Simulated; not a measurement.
**Short convergence ladders for PbO (P4mm, 4 atoms in the cell)**

```xyz
4
Lattice="3.9919 0.0000 0.0000 0.0000 3.9919 0.0000 0.0000 0.0000 5.0351" Properties=species:S:1:pos:R:3 pbc="T T T"
Pb     1.9960     0.0000     3.9018
Pb     0.0000     1.9960     1.1832
O      1.9960     1.9960     0.0000
O      0.0000     0.0000     0.0000
```

Base method: PBE (plane waves, PAW).

Base settings: basis.ecutwfc = 30.9 Ry; kpoints.mp_grid.grid = 6 6 5; hamiltonian.xc = pbe; hamiltonian.pseudopotentials = {kind: paw} (the program's default PAW files); scf.occupations.method = fermi_dirac; scf.occupations.width = 0.0015 Ry.

The count of work is k-points × plane waves × bands × iterations; it is no time. 

**The cutoff for other potential files**

Level: DFT, PBE, plane waves, harder PAW files (source: dft).

In this ladder: hamiltonian.pseudopotentials = {kind: paw, source: dft}.

The second cell is the first with its lattice scaled by 0.98.

The mesh stays at the base's, so the ladder's end is converged at best in this setting alone.

The first pressure column holds the program's estimate of the finite-basis (Pulay) stress, which hides part of the cutoff error; the other is without it.

Only quantities that move along the ladder and can be compared are tabulated.

```csv
basis.ecutwfc,free energy less the last step's (meV/atom),energy of the compressed cell less the first (meV/atom),pressure (GPa),pressure without the Pulay estimate (GPa),largest difference of a force vector from the last step's (eV/Å),count of work / last
30.9 Ry,1000.30,59.18,4.91,-28.08,0.021,0.096
37.5 Ry,267.23,63.00,5.52,-5.49,0.012,0.13
47.8 Ry,27.57,61.44,5.27,3.59,0.001,0.19
58.1 Ry,1.66,61.66,5.30,5.16,0.000,0.28
68.4 Ry,0.36,61.64,5.30,5.30,0.000,0.35
82 Ry,0.22,61.64,5.30,5.30,0.000,0.46
102.5 Ry,0.13,61.64,5.30,5.30,0.000,0.65
136.7 Ry,0.00,61.63,5.30,5.30,0.000,1.0
```

Coarsest basis.ecutwfc that holds the pressure without the Pulay estimate within 1 GPa of the last step, with all finer ones: 58.1 Ry, at 0.28 of the last step's count of work; the step before is off by 1.7 GPa.

Coarsest basis.ecutwfc that holds the energy of the compressed cell less the first within 1 meV/atom of the last step, with all finer ones: 47.8 Ry, at 0.19 of the last step's count of work; the step before is off by 1.4 meV/atom.

Coarsest basis.ecutwfc that holds the free energy within 1 meV/atom of the last step, with all finer ones: 68.4 Ry, at 0.35 of the last step's count of work; the step before is off by 1.7 meV/atom.

The energy difference between the two cells stays within 1 meV/atom of the last step's from 47.8 Ry on, the total only from 68.4 Ry on: much of the error is common to both cells and cancels.

At the lowest cutoff the pressure without the Pulay estimate lies 33.4 GPa under the last step's, the usual sign of Pulay stress in an incomplete plane-wave basis.

**The density cutoff**

The second cell is the first with its lattice scaled by 0.98.

The mesh stays at the base's, so the ladder's end is converged at best in this setting alone.

Only quantities that move along the ladder and can be compared are tabulated.

| basis.ecutrho_ratio | free energy less the last step's (meV/atom) | energy of the compressed cell less the first (meV/atom) | pressure (GPa) |
|---|---|---|---|
| 2 | -2.87 | 61.61 | 5.55 |
| 3 | 0.07 | 61.06 | 5.22 |
| 4 | 0.00 | 61.05 | 5.23 |
| 5 | 0.00 | 61.05 | 5.23 |
| 6 | 0.00 | 61.05 | 5.23 |
| 8 | 0.00 | 61.05 | 5.23 |
| 10 | 0.00 | 61.05 | 5.23 |
| 12 | 0.00 | 61.05 | 5.23 |
| 16 | 0.00 | 61.05 | 5.23 |

Coarsest basis.ecutrho_ratio that holds the pressure within 0.1 GPa of the last step, with all finer ones: 3; the step before is off by 0.32 GPa.

Coarsest basis.ecutrho_ratio that holds the energy of the compressed cell less the first within 0.2 meV/atom of the last step, with all finer ones: 3; the step before is off by 0.56 meV/atom.

Coarsest basis.ecutrho_ratio that holds the free energy within 1 meV/atom of the last step, with all finer ones: 3; the step before is off by 2.9 meV/atom.

The energy difference between the two cells stays within 1 meV/atom of the last step's from 2 on, the total only from 3 on: much of the error is common to both cells and cancels.

On the base run: the starting cell has typed, rounded lattice constants, without a prior relaxation at this level. Its lattice was rescaled by up to half a per cent. One atom was moved a little off its site on purpose. In the base run, with a pressure of about 5 GPa the cell is away from its equilibrium volume at this level.

Keys are those of the program.
